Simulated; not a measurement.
# Parameter sweep on a (001) slab of Na2S (cut from a parent of space group no. 225; 12 atoms in the cell)

```
Na2S
1.0
    4.59500     0.00000     0.00000
   -4.59500     4.59500     0.00000
    0.00000     0.00000    27.37200
Na S
8 4
Direct
  0.49853   0.99690   0.41142
  0.51330   0.50252   0.41100
  0.49587   0.49813   0.29230
  0.50213   0.00570   0.29280
  0.49265   0.99274   0.64802
  0.49357   0.50292   0.64882
  0.49239   0.49275   0.52959
  0.50139   0.00202   0.52840
  0.00176   0.00287   0.47057
  0.99885   0.50206   0.35108
  0.00504   0.00075   0.70846
  0.00451   0.50064   0.58884
```

Base run A: PBE, PAW files, self-consistent single point.

Its settings: basis.ecutwfc = 420 eV; kpoints.mp_grid.grid = 5 4 1; hamiltonian.xc = pbe; hamiltonian.pseudopotentials = {kind: paw} (the program's default PAW files); scf.occupations.method = fermi_dirac; scf.occupations.width = 0.1 eV.

The starting cell comes from a database of computed structures (which also holds hypothetical and non-ambient phases and stackings), without a prior relaxation at this level. The slab is cut from that crystal, and its faces are unrelaxed. Its atoms were displaced at random. Spin polarisation is off, though cut faces can carry moments; the slab shows no gap. The two faces of this cut differ, and no dipole correction was used. Without a gap this mesh is coarse (it stands for a supercell whose shortest in-plane vector is 19 Å).

Runs:
- B: hamiltonian.xc: pbe → lda [LDA (PW92)]
- C: hamiltonian.xc: pbe → pbesol [PBEsol]
- D: hamiltonian.xc: pbe → rpbe [RPBE]
- E: hamiltonian.xc: pbe → revpbe [revPBE]
- F: hamiltonian.xc: pbe → blyp [BLYP]
- G: basis.ecutwfc: 420 eV → 500 eV; hamiltonian.xc: pbe → r2scan [r2SCAN]

Task: What does run D change against A?

Result: The largest force goes from 0.551 to 0.520 eV/Å.

Task: What does run E change against A?

Result: The largest force goes from 0.551 to 0.520 eV/Å.

```tsv
run	largest force (eV/Å)
A	0.551
B	0.815
C	0.639
D	0.520
E	0.520
F	0.519
G	0.673
```

Keys are those of the program.
